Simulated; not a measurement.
Substrate model: monolayer graphene, 5x5 cell, one far atom fixed; cell 12.3 x 12.3 Å at 60°; in-plane lattice constant set by hand. Method: PBE-D3(BJ) (plane waves to 420 eV, PAW). Sampling: 3x3x1 k points. The slab states were run without spin polarisation, though at the top a nearly free methyl radical stands beside an H atom bound to the sheet; a spin-polarised run could lower the barrier and shift the saddle and its modes. Results hold for this cell, coverage and mesh. Each barrier is the saddle point's height over the relaxed start (climbing-image NEB, finished by a saddle search where needed); no vibrational corrections are included. The ends were relaxed from one prepared geometry each.

Step: CH4 dissociates at its C-H bond, C on C and H on C (ending with C(24)-H(a1), C(25)-C(a0)).

Top of the path, atoms near the reaction:

```
atom    x (Å)  y (Å)  z (Å)
-----  ------  -----  -----
C(13)   4.942  2.824  1.096
C(14)   4.943  4.260  1.091
C(15)   6.148  4.979  1.182
C(16)   6.168  6.381  1.097
C(17)   7.412  7.100  1.102
C(22)   6.186  2.107  1.091
C(23)   7.411  2.791  1.182
C(24)   7.403  4.245  1.544
C(25)   8.677  4.981  1.248
C(26)   8.653  6.385  1.116
C(27)   9.881  7.098  1.011
C(32)   8.636  2.108  1.097
C(33)   9.880  2.826  1.103
C(34)   9.882  4.258  1.116
C(35)  11.113  4.964  1.011
C(36)  11.111  6.386  0.988
C(a0)   9.336  5.368  4.072
H(a1)   7.374  4.228  2.663
H(a2)   9.375  4.308  4.305
H(a3)   8.440  5.940  4.293
H(a4)  10.246  5.887  3.787
```

A partial Hessian moves only the atoms 15, 23, 24, 25, 26, 34, a0, a1; the rest stay at rest.

What modes does it give at the top, and is this a first-order saddle within these atoms?

124i, 269, 382, 494, 542, 604, 653, 679, 733, 824, 1032, 1120, 1136, 1138, 1138, 1150, 1176, 1201, 1214, 1300, 1302, 1418, 1453, 2699 cm^-1. One clearly imaginary mode, so it is.

At the start the same atoms give 261, 424, 544, 579, 673, 678, 693, 701, 787, 859, 895, 901, 1120, 1142, 1173, 1192, 1197, 1205, 1235, 1376, 1397, 1471, 1488, 3055 cm^-1. What is the zero-point correction to the barrier, and the harmonic (Vineyard) prefactor?

Zero-point correction -0.09 eV, half the sum of the real modes at the top less that at the start, which turns the barrier of 4.26 eV into 4.17 eV. Prefactor about 4e+13 per second, the product of the start's frequencies over that of the top's real ones, within this small set of atoms. Three H atoms of the methane are held still, so the molecule's free sliding and turning are missing, as are most of the methyl group's vibrations. Neither the zero-point correction nor the prefactor is that of the real molecule. The prefactor goes with the uncorrected barrier, not with the corrected one.
